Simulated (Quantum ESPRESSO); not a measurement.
Refining one setting for SrMg3O4 (Pm-3m, 8 atoms in the cell)

```
SrMg3O4
1.0
    4.50596     0.00000     0.00000
    0.00000     4.50596     0.00000
    0.00000     0.00000     4.50596
Sr Mg O
1 3 4
Direct
  0.00000   0.00000   0.00000
  0.00000   0.50000   0.50000
  0.50000   0.00000   0.50000
  0.50000   0.50000   0.00000
  0.50000   0.00000   0.00000
  0.00000   0.50000   0.00000
  0.00000   0.00000   0.50000
  0.50000   0.50000   0.50000
```

Method of the run: PBEsol, GBRV 1.5 ultrasoft (PBESOL) pseudopotentials (plane waves; Quantum ESPRESSO).

The starting cell comes from a database of computed structures (which also holds hypothetical and non-ambient phases and stackings), without a prior relaxation at this level. Its lattice was rescaled by a random factor within 2.5 % of one. In the base run, with a pressure of about 5 GPa the cell is away from its equilibrium volume at this level.

Held fixed: occupations = fixed; potentials = {Sr: sr_pbesol_v1.uspp.F.UPF, Mg: mg_pbesol_v1.4.uspp.F.UPF, O: o_pbesol_v1.2.uspp.F.UPF}; K_POINTS = automatic 6 6 6 0 0 0; nbnd = 38; conv_thr = 1e-09 Ry. Moved along with it: ecutrho.

ΔF is the free energy per atom less that of the last row (80 Ry).

```json
[
 {"ecutwfc": "16 Ry", "ΔF (meV/atom)": "13350.6", "pressure (GPa)": "-603.41", "gap on the mesh (eV)": "1.432", "plane waves": "691", "iterations": "9"},
 {"ecutwfc": "20 Ry", "ΔF (meV/atom)": "3893.9", "pressure (GPa)": "-222.75", "gap on the mesh (eV)": "1.873", "plane waves": "952", "iterations": "10"},
 {"ecutwfc": "24 Ry", "ΔF (meV/atom)": "1040.1", "pressure (GPa)": "-73.86", "gap on the mesh (eV)": "2.123", "plane waves": "1253", "iterations": "10"},
 {"ecutwfc": "28 Ry", "ΔF (meV/atom)": "250.5", "pressure (GPa)": "-19.67", "gap on the mesh (eV)": "2.168", "plane waves": "1568", "iterations": "10"},
 {"ecutwfc": "32 Ry", "ΔF (meV/atom)": "51.3", "pressure (GPa)": "-1.16", "gap on the mesh (eV)": "2.178", "plane waves": "1924", "iterations": "11"},
 {"ecutwfc": "36 Ry", "ΔF (meV/atom)": "12.4", "pressure (GPa)": "4.15", "gap on the mesh (eV)": "2.183", "plane waves": "2301", "iterations": "11"},
 {"ecutwfc": "40 Ry", "ΔF (meV/atom)": "___", "pressure (GPa)": "5.14", "gap on the mesh (eV)": "2.183", "plane waves": "2666", "iterations": "11"},
 {"ecutwfc": "46 Ry", "ΔF (meV/atom)": "7.0", "pressure (GPa)": "4.99", "gap on the mesh (eV)": "2.183", "plane waves": "3272", "iterations": "11"},
 {"ecutwfc": "52 Ry", "ΔF (meV/atom)": "4.1", "pressure (GPa)": "4.97", "gap on the mesh (eV)": "2.183", "plane waves": "3948", "iterations": "11"},
 {"ecutwfc": "60 Ry", "ΔF (meV/atom)": "___", "pressure (GPa)": "5.10", "gap on the mesh (eV)": "2.183", "plane waves": "4945", "iterations": "11"},
 {"ecutwfc": "70 Ry", "ΔF (meV/atom)": "1.25", "pressure (GPa)": "5.10", "gap on the mesh (eV)": "2.183", "plane waves": "6152", "iterations": "11"},
 {"ecutwfc": "80 Ry", "ΔF (meV/atom)": "0.00", "pressure (GPa)": "5.05", "gap on the mesh (eV)": "2.183", "plane waves": "7568", "iterations": "11"}
]
```

Fill in the missing entries.


- 40 Ry, ΔF (meV/atom): 8.3
- 60 Ry, ΔF (meV/atom): 2.2
